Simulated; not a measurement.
silicon: the defect V_Si+Sb_Si

Method: PBE, PAW (plane waves to 420 eV). Details: 216-site cell; relaxed at the Γ point only, energy then taken with 2×2×2 shifted k-points; start: the Si site; Si 2.37 Å away; no spin–orbit coupling; finite-size errors of tenths of an eV; relaxed from one start, so a lower configuration may exist.

Neighbours after relaxation, in Å: of the emptied site: Sb 1.96, Si 2.07, Si 2.07, Si 2.32; of the Sb atom: Si 2.61, Si 2.61, Si 2.64, Si 3.39, Si 3.39, Si 3.46.

Formation energies E_f are those of the neutral cell. Chemical conditions: host crystal and elements as references (Δμ(Si) = 0.00 eV, Δμ(Sb) = 0.00 eV; Sb taken from its element, since no compound that bounds it was computed at this level; only phases computed here count, gases as isolated molecules at 0 K). Reference phases: Sb: rhombohedral Sb, Si: silicon.

The name describes the start; the neighbours show where the atoms ended.

```json
[
 {"charge": "0", "moment (μB)": "1.0", "point group": "Cs", "largest move off a lattice site (Å)": "0.41", "E_f, host crystal and elements as references (eV)": "3.21"}
]
```

Point groups are those of the whole cell at tolerances of 0.03 and 0.1 Å ("near" where only the looser one holds); none is given for unsettled states.

No usable result was obtained for charge +1, −1, −2.

All states together cost around 6 core-hours (rough).
